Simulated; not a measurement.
Partial pair distribution functions of a relaxed model of amorphous Si46Ge12H8, broadened by 0.06 Å; density 2.40 g/cm³. Calculation: PBE, scalar-relativistic without spin-orbit coupling (plane waves to 420 eV, PAW).

The cell was made by melting and quenching with the CHGNet potential and then relaxed with DFT. The hot cell started wider than the set density and was brought back towards it in steps. It is the lowest in DFT energy of 4 quenches. It is a model cell: composition and starting density were chosen by hand, and all elements were melted together. No dispersion term was used. A short ab initio anneal came between quench and relaxation. Its density started from a set value of 2.22 and ended at 2.40 g/cm³. The simulated quench (nominally 220 K/ps over its main leg) is rapid and tends to freeze in more defects than a deposited or slowly cooled glass has. Values belong to this one cell and scatter from quench to quench. The volume was free in the relaxation, at fixed shape. Stress components on the final sampling reach 0.5 GPa. On a 2×2×2 Γ-centred mesh force components of up to 0.21 eV/Å stay, since the relaxation ran on one k-point at (1/4, 1/4, 1/4).

```csv
r (Å),g Si-Si,g Si-Ge,g Ge-Ge,g H-H
1.80,0.00,0.00,0.00,0.00
1.90,0.00,0.00,0.00,0.26
2.00,0.00,0.00,0.00,4.14
2.10,0.00,0.00,0.00,4.28
2.20,0.32,0.01,0.00,2.68
2.30,4.18,0.53,0.00,5.67
2.40,6.87,4.05,0.04,4.77
2.50,2.28,5.23,1.18,0.83
2.60,0.36,2.42,4.39,0.01
2.70,0.13,0.90,3.52,0.00
2.80,0.16,0.51,0.43,0.02
2.90,0.17,0.10,0.19,1.02
3.00,0.20,0.01,1.17,3.24
3.10,0.28,0.12,0.46,3.04
3.20,0.54,0.24,0.01,1.77
3.30,0.67,0.45,0.00,2.16
3.40,0.88,0.50,0.00,0.32
3.50,1.36,0.67,0.00,1.01
3.60,1.68,1.29,0.16,1.95
3.70,2.51,1.63,0.82,1.88
3.80,2.45,1.49,0.69,0.73
3.90,1.89,1.52,0.77,0.02
4.00,1.15,1.49,1.80,0.00
4.10,1.33,1.29,2.83,0.00
4.20,1.32,1.28,1.72,0.00
4.30,1.13,1.27,2.48,0.00
4.40,1.09,1.05,2.16,0.01
4.50,0.99,0.88,2.11,0.36
4.60,0.81,0.95,0.96,1.19
4.70,0.69,0.87,1.70,0.88
4.80,0.66,0.80,1.35,1.58
4.90,0.78,0.55,0.23,1.67
5.00,0.81,0.50,0.64,0.80
5.10,0.61,0.56,0.57,0.67
5.20,0.70,0.61,0.04,2.55
5.30,0.86,0.78,0.05,1.06
5.40,1.12,1.08,0.43,0.85
5.50,1.08,1.04,0.78,0.38
5.60,1.08,1.03,1.28,1.29
5.70,1.37,1.31,1.88,2.55
```

Within 2.68 Å each Si has 3.09 Si neighbours on average.
